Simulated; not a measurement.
Starting structure for the (110) surface of diamond in its 1x1 cell, relaxed from an ideal cut (the real face may reconstruct), outermost plane spacing 1.26 Å in the ideal cut.

```
CELL_PARAMETERS angstrom
      2.52547     0.00000     0.00000
      0.00000     3.57155     0.00000
      0.00000     0.00000    26.50000
ATOMIC_POSITIONS crystal
  C  0.50000 0.50000 0.30940
  C  0.00000 0.25000 0.30940
  C  0.00000 0.00000 0.35705
  C  0.50000 0.75000 0.35705
  C  0.50000 0.50000 0.40470
  C  0.00000 0.25000 0.40470
  C  0.00000 0.00000 0.45235
  C  0.50000 0.75000 0.45235
  C  0.50000 0.50000 0.50000
  C  0.00000 0.25000 0.50000
  C  0.00000 0.00000 0.54765
  C  0.50000 0.75000 0.54765
  C  0.50000 0.50000 0.59530
  C  0.00000 0.25000 0.59530
  C  0.00000 0.00000 0.64295
  C  0.50000 0.75000 0.64295
  C  0.50000 0.50000 0.69060
  C  0.00000 0.25000 0.69060
```

All values below come from PBE (plane waves to 420 eV, PAW).

Model: 18-atom slab, 10.1 Å thick at the start (thin: gaps and levels are the slab's own), 10x7x1 mesh, Fermi-Dirac 0.025 eV, dipole correction, all atoms relaxed; held to the start's symmetry, so lower structures may exist; no spin (no spin-polarised run to compare, though such a face may carry moments), no spin-orbit, no U.

Task: Which atoms move most when this structure relaxes, how far, and what energy is gained?

Result: the energy falls by 1.81 eV. Moves over a fifth of the largest (Å, atoms counted from 1):

| atom | Δx | Δy | Δz |
|---|---|---|---|
| C1 | 0.00 | -0.11 | 0.17 |
| C2 | 0.00 | 0.11 | 0.17 |
| C17 | 0.00 | -0.11 | -0.17 |
| C18 | 0.00 | 0.11 | -0.17 |
| C3 | 0.00 | -0.03 | -0.03 |
| C4 | 0.00 | 0.03 | -0.03 |
| C15 | 0.00 | -0.03 | 0.03 |
| C16 | 0.00 | 0.03 | 0.03 |

Path of the relaxation:

```tsv
step	E − E_final (eV)	largest force component (eV/Å)
1	1.807	4.434
2	0.482	1.961
3	0.420	1.779
4	0.051	0.588
5	0.000	0.053
6	0.000	0.009
```
